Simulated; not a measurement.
# Na2S: transverse stress against strain

Na2S (antifluorite, Fm-3m, 23.611 Å³/atom at rest, cube axes along x, y and z) under a strain ε along a cube axis (axis z), the other axes held. PBE in a plane-wave DFT program (PAW, default set), 420 eV, 9×9×9 Γ-centred mesh, Fermi-Dirac smearing 0.05 eV; ions are relaxed within the symmetry of each cell. Stress is positive for a compressed cell.

Here s stands for strain and y for stress xx.

```csv
strain (%),stress xx (GPa)
-3.00,?
-1.50,0.25
-1.00,0.16
-0.50,0.08
0.00,0.00
0.50,-0.07
1.00,-0.14
1.50,-0.21
```

**Question.** Using a straight line, estimate the missing y at s = -3.00 from the other rows, showing the fit.

**Answer.** Means: s 0, y 0.010. About the means, the sum of products is -1.0650 and the sum of squares of s is 7.0000; the slope is their ratio. Least squares gives y = 0.010 - 0.1521·s. Residuals (row less fit): 0.012, -0.002, -0.006, -0.010, -0.004, 0.002, 0.008; standard error 0.009 (degrees of freedom: 5). The slope gives the elastic constant C12 = 15.2 ± 0.3 GPa. At the withheld row, y = 0.010 - 0.1521 × (-3.0) = 0.466 GPa. The calculation gives 0.52 GPa, 0.054 GPa above the prediction (7.4 % of the range of y in the table). The row lies outside the fitted rows, so this is an extrapolation. From the scatter of the fitted rows alone, a prediction at this place has a standard error of 0.013 GPa, so the miss is 4.2 times that.

One order more, fitted to all 13 runs of the series, follows each within 0.01, so the miss is the next term of a smooth law. Rows are the converged runs of the series near zero and its far end; series whose fitted rows scatter by over a few per cent of the range, as at a crossing or softening among them, aren't shown in this form. Most that stay on the fit to the last digits aren't either.
